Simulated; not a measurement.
We consider NiAs-type NiAs, described by PBE-D4 (PAW).

Run with plane-wave cutoff 520 eV, 18×18×12 k mesh (along the axes of the cell as run), Fermi–Dirac smearing 0.05 eV, no spin polarisation, scalar-relativistic PAW data made under PBE.

Response to compression and expansion:

Shape and atoms are relaxed at each volume.

```tsv
V (Å³/atom)	P (GPa)	c (Å)	a (Å)
13.468	6.56	4.920	3.556
13.749	3.08	4.955	3.580
14.030	0.00	4.991	3.603
14.310	-2.72	5.026	3.626
14.591	-5.13	5.062	3.649
```

Note: the bulk modulus comes from volumes at which shape and atoms were relaxed.
